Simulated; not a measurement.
**A computed series for CdO: pressure series**

The reference is CdO in the rock salt structure (space group Fm-3m, No. 225; a = 4.706 Å).

Cell and atoms are relaxed at each pressure.

Computed with r2SCAN, scalar-relativistic without spin-orbit coupling.

Candidates:
(a) 3 GPa
(b) 7 GPa
(c) 75 GPa
(d) −2 GPa

For the base:

| Item | Value |
|---|---|
| Band gap | 0.10 eV |

Task: Order them by band gap, highest first.

Result: (c) 75 GPa (0.72 eV), (b) 7 GPa (0.19 eV), (a) 3 GPa (0.14 eV), (d) −2 GPa (0.07 eV)

No symmetry-breaking start was tried, so stability is untested. So far from ambient conditions the real material may have changed phase. A zero or small gap at this level can be the functional's error rather than a property of the material.
